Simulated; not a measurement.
Consider these faces of rock-salt TiN, relaxed from ideal cuts in 1x1 cells: (100), (110), (210), (211), (221).

Level of theory: PBE (plane waves to 420 eV, PAW).

Q: Put the candidates in order of surface energy, lowest first, for PBE.

A: (100) (1.21 J/m²), (210) (1.96 J/m²), (110) (2.66 J/m²), (211) (2.74 J/m²), (221) (2.91 J/m²)
